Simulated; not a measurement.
Consider the following.

End structure of the (100) surface of rock-salt TiC, Hf on all Ti sites of the second plane (bottom of the slab: a bare face, its two planes held):

```
CELL_PARAMETERS angstrom
      3.06391     0.00000     0.00000
      0.00000     3.06391     0.00000
      0.00000     0.00000    27.50000
ATOMIC_POSITIONS crystal
  C  0.00000 0.00000 0.29977
  Ti 0.50000 0.50000 0.29977
  C  0.50000 0.50000 0.37855
  Ti 0.00000 0.00000 0.37855
  C  0.00000 0.00000 0.45701
  Ti 0.50000 0.50000 0.45701
  C  0.50000 0.50000 0.53585
  Ti 0.00000 0.00000 0.53510
  C  0.00000 0.00000 0.62065
  Hf 0.50000 0.50000 0.61827
  C  0.50000 0.50000 0.70424
  Ti 0.00000 0.00000 0.69926
```

Set-up: 12 atoms, 11.0 Å thick at the start with caps and adatoms (thin: gaps and levels are the slab's own); mesh 12x12x1; 0.1 eV smearing; dipole correction on; 4 atoms held, the rest relaxed; held to the start's symmetry, so lower structures may exist; no spin, no spin-orbit, no U. In PBE it lies 0.17 eV a 1x1 cell over the lowest computed structure of the same composition (Hf on all Ti sites of the top plane).

Q: Predict the work function of the top face from PBE.

A: 4.55 eV
